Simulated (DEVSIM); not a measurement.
Structure: Ni/ZrO2/n-Ge capacitor, at 300 K.

Layer 1 from the left is ZrO2, thickness (nm) 28.0. Layer 2 from the left is Ge, thickness (nm) 17000, Nd (cm⁻³) 1.2e15.

Metal gate on the left, work function 5.1 eV. Fixed charge at the semiconductor interface 2.1e11 cm⁻² (in units of +e); no interface traps.

Constants are typed, rounded textbook-type inputs, not results; the design itself was drawn at random and stands for no fabricated device. Values at 300 K.

ZrO2: gap (eV) 5.7, affinity (eV) 2.6, permittivity 25. Ge: gap (eV) 0.664, affinity (eV) 4, permittivity 16, Nc (cm⁻³) 1.04e19, Nv (cm⁻³) 6e18.

Simulated with DEVSIM: 1D Poisson equation in equilibrium, Boltzmann statistics, complete ionisation; no quantum confinement or tunnelling. Metal contacts follow the ideal Schottky-Mott rule: no Fermi-level pinning, no interface dipoles.

Problem. What does the simulation give for the flat-band voltage, the threshold voltage (band bending 2φF)?

Solution. flat-band voltage 0.82 V; threshold voltage (band bending 2φF) 0.60 V.
